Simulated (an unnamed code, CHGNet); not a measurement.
For IrGe₄ (P3₁21, No. 152, 15 atoms in the cell; start mp-489), the machine-learned potential CHGNet-r²SCAN (trained on r²SCAN data) gives:

| Item | Value |
|---|---|
| lattice parameter a | 6.249 Å |
| lattice parameter c | 7.776 Å |
| enthalpy of formation | -0.206 eV/atom |

What does r²SCAN-D4 in the unnamed code (PAW) give for the same quantities?


- lattice constant a: 6.209 Å (decreases by 0.6 %)
- lattice parameter c: 7.783 Å (goes up by 0.1 %)
- formation enthalpy: -0.134 eV/atom (moves by +0.072 eV/atom)

Changes are worked out from the printed values.

Unless a cell is named, each level is at its own relaxed cell (CHGNet-r²SCAN 17.53, r²SCAN-D4 17.33 Å³/atom).

Levels without +SOC leave out spin–orbit coupling, which shifts energies and cells of such heavy elements.

Caveats: the relaxation could not lower the start's symmetry, so the cell can be a saddle point above a distorted one (CHGNet-r²SCAN, r²SCAN-D4). The unnamed code's density-functional and Hartree–Fock values are scalar-relativistic unless marked +SOC, with PAW data made under PBE.

A start named mp-… is a Materials Project structure, which need not be a measured phase.

The unnamed code is a first-principles code.
